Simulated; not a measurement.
**Ta: energy against strain**

Ta (bcc, Im-3m, 18.305 Å³/atom at rest) under an equal strain ε in the (001) plane with the normal axis free, as in a coherent film. PBE in a plane-wave DFT program (PAW, default set), 420 eV, 28×28×28 Γ-centred mesh, Fermi-Dirac smearing 0.10 eV; ions are relaxed within the symmetry of each cell.

Here s stands for strain and y for E less E0.

| strain (%) | E less E0 (meV/atom) |
|---|---|
| -1.50 | 5.79 |
| -1.00 | 2.48 |
| -0.50 | 0.57 |
| 0.00 | 0.00 |
| 0.50 | 0.73 |
| 1.00 | 2.71 |
| 1.50 | 5.90 |
| 3.00 | ? |

The 7 complete rows are fitted with a parabola, y against s. Least squares gives y = 0.000 + 0.0679·s + 2.5976·s². Residuals (row less fit): 0.047, -0.050, -0.045, 0.000, 0.047, 0.045, -0.046; standard error 0.057 (degrees of freedom: 4). Twice the quadratic coefficient over the volume, 2 × 2.5976 meV × 10⁴ × 0.1602 / 18.305 Å³, is twice the biaxial elastic modulus of this plane = 455 ± 4 GPa.

Task: What does the fit predict for y at s = 3.00, and how far is the calculated value from it?

Result: y = 0.000 + 0.0679 × 3.0 + 2.5976 × 3.0² = 23.582 meV/atom. The calculation gives 21.58 meV/atom, 2.002 meV/atom below the prediction (9.3 % of the range of y in the table). The row lies outside the fitted rows, so this is an extrapolation. From the scatter of the fitted rows alone, a prediction at this place has a standard error of 0.219 meV/atom, so the miss is 9.1 times that.

One order more, fitted to all 13 runs of the series, follows each within 0.08, so the miss is the next term of a smooth law. In a metal these values are sensitive to mesh and smearing; energies are taken to zero smearing, stresses follow the free energy. Rows are the converged runs of the series near zero and its far end; series whose fitted rows scatter by over a few per cent of the range, as at a crossing or softening among them, aren't shown in this form. Most that stay on the fit to the last digits aren't either.
